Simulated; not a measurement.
**(Ge)3/(CuI)5 zinc blende (110) superlattice on CuI**

A (110) superlattice of 3 layers of Ge and 5 of CuI (both in the zinc blende type), in-plane lattice that of CuI; the cell holds Ge6Cu5I5.

All values below come from PBE (plane waves to 420 eV, PAW). Spin–orbit coupling is left out; PBE gaps are too small against experiment; with elements this heavy it can move edges by tenths of an eV. Its k-point mesh 7×5×2, Fermi–Dirac width 0.01 eV.

| Quantity | Result |
|---|---|
| period | 16.99 Å |
| in-plane lattice vector | 4.299 Å |
| strain of bulk Ge held on this lattice, in plane and along the normal | +5.53 %, then -2.19 % |
| PBE gap of the superlattice over the mesh and listed points off it | none: the conduction band's lowest point lies about 0.05 eV below the valence band's top, at another k-point |

```xyz
16
Lattice="4.2992 0.0000 0.0000 0.0000 6.0800 0.0000 0.0000 0.0000 16.9936" Properties=species:S:1:pos:R:3 pbc="T T T"
Ge     0.0000     0.1486     0.2419
Ge     2.1496     1.5339    -0.1575
Ge     2.1496     2.8801     2.0013
Ge     0.0000     4.3673     2.0013
Ge     0.0000     0.1486     3.7606
Ge     2.1496     1.5339     4.1601
Cu     2.1496     2.9281     6.0468
I      0.0000     4.5745     6.1889
Cu     0.0000     0.0342     8.3304
I      2.1496     1.5619     8.3550
Cu     2.1496     3.0692    10.4981
I      0.0000     4.6012    10.4981
Cu     0.0000     0.0342    12.6658
I      2.1496     1.5619    12.6412
Cu     2.1496     2.9281    14.9493
I      0.0000     4.5745    14.8072
```
